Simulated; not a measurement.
One thermal frame of WC (hexagonal), cell W36C36, begun in the crystal structure [in the run: it stayed crystalline; mean temperature 295 K (target 300 K); density 15.39 g/cm³], 300 K, computed (plane waves, PAW) at several levels on the same positions and k-sampling (one point, (1/4, 1/4, 1/4)); no spin polarisation or spin-orbit coupling.

The frame comes from MD with PBE. The base level is PBE (cutoff 420 eV), whose static pressure on this k-sampling is -0.1 GPa. On the run's last frame a denser k-mesh moved the forces by 0.035 eV/Å rms, the static pressure by 0.05 GPa and the free energy by -1 meV/atom, which is about how far such values are converged. That check is the base level's. Differences between levels on one k-sampling err less than the absolute values. Cutoffs of the other levels: 500 eV for r2SCAN, the files' default (420 eV for most) otherwise. Volume per atom 10.57 Å³.

```tsv
level	static pressure less the base's (GPa)	rms force change from the base (eV/Å)	cost
PBE	0	0	(base)
r2SCAN	(withheld)	0.02	(not compared)
```

Question: Fill in the missing entries.

Answer: 
- r2SCAN, static pressure less the base's (GPa): -4.1

The program is an electronic-structure code.
